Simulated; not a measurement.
Step 3 of the relaxation of Mn on the W site in monolayer 1H WS2, charge 0: positions (Å) and forces (eV/Å). All values below come from PBE, PAW (plane waves to 420 eV). 3×3×1 Γ-centred k-points, spin-polarised from a moment of 1 μB. The relaxation began from host sites, with small random moves.

```
48
Lattice="12.7496 0.0000 0.0000 -6.3748 11.0415 0.0000 0.0000 0.0000 20.0000" Properties=species:S:1:pos:R:3:forces:R:3 pbc="T T T"
Mn     0.0263     1.9439     9.9930   -0.0515    0.2884    0.2532
S      1.5352     0.9489    11.5238   -0.2875    0.0952   -0.0785
S      1.5011     0.9677     8.5039   -0.0209   -0.0795   -0.0446
W     -1.5850     4.5995    10.0017    0.2271    0.1401   -0.0652
S      0.0152     3.6694    11.5440   -0.0788   -0.0970   -0.1422
S      0.0120     3.6536     8.4668   -0.0420    0.0618    0.0917
W     -3.1898     7.3616     9.9971    0.0191    0.0249    0.0079
S     -1.5893     6.4428    11.5680   -0.0289    0.0265   -0.0107
S     -1.5915     6.4390     8.4257   -0.0235    0.0105    0.0209
W     -4.8121    10.0987    10.0005    0.1846   -0.3358   -0.0551
S     -3.1951     9.2078    11.5705    0.0099    0.0299   -0.0069
S     -3.1987     9.2086     8.4271    0.0116    0.0489   -0.0039
W      3.1673     1.8306    10.0066    0.1694    0.0723   -0.0483
S      4.7792     0.9244    11.5680   -0.0293   -0.0498    0.0195
S      4.7699     0.9285     8.4298   -0.0316   -0.0589   -0.0110
W      1.5846     4.6223    10.0056    0.0432   -0.1520   -0.1006
S      3.1754     3.6749    11.5757   -0.0075   -0.0206   -0.0667
S      3.1696     3.6694     8.4281   -0.0114   -0.0034    0.0856
W      0.0036     7.3602     9.9938   -0.0307    0.0873    0.0144
S      1.5961     6.4523    11.5725   -0.0092    0.0606    0.0288
S      1.5959     6.4438     8.4191   -0.0077    0.0534    0.0163
W     -1.5957    10.1282     9.9969   -0.1014   -0.0807   -0.0026
S     -0.0015     9.2013    11.5632    0.0268    0.0269   -0.0039
S     -0.0031     9.2030     8.4260    0.0273    0.0187    0.0022
W      6.3778     1.8425     9.9957    0.0262   -0.0075    0.0159
S      7.9848     0.9189    11.5634    0.0000   -0.0270    0.0234
S      7.9831     0.9212     8.4271    0.0224   -0.0344   -0.0088
W      4.7734     4.5861     9.9963   -0.0018    0.0478    0.0219
S      6.3756     3.6782    11.5675    0.0220   -0.0397   -0.0102
S      6.3743     3.6781     8.4251    0.0281   -0.0314    0.0040
W      3.1907     7.3598     9.9947   -0.0204    0.0446    0.0039
S      4.7748     6.4203    11.5685    0.0093    0.0485   -0.0049
S      4.7761     6.4209     8.4241    0.0090    0.0316    0.0029
W      1.6008    10.1194     9.9944    0.0185    0.0079   -0.0061
S      3.1910     9.2012    11.5731    0.0120    0.0405    0.0198
S      3.1976     9.2036     8.4192   -0.0176    0.0396   -0.0024
W      9.5828     1.8349     9.9973    0.1131   -0.0334   -0.0296
S     11.2779     0.9634    11.4810   -0.0434    0.0461    0.0536
S     11.2717     0.9654     8.5080   -0.0346   -0.0232   -0.0113
W      7.9781     4.5875     9.9966    0.0319    0.0582   -0.0092
S      9.5839     3.6731    11.5694   -0.0975   -0.0841    0.0318
S      9.5828     3.6727     8.4224   -0.0533   -0.0631    0.0411
W      6.3713     7.3384     9.9977    0.0435    0.0697   -0.0107
S      7.9729     6.4266    11.5681    0.0010    0.0024   -0.0063
S      7.9725     6.4284     8.4266    0.0018   -0.0098    0.0066
W      4.8005    10.0905    10.0017    0.0212   -0.2502   -0.0944
S      6.3750     9.1734    11.5759   -0.0348   -0.0176    0.0245
S      6.3732     9.1734     8.4188   -0.0134    0.0167    0.0435
```

The cell's energy here lies 0.033 eV above the relaxed end, reached after 6 steps.
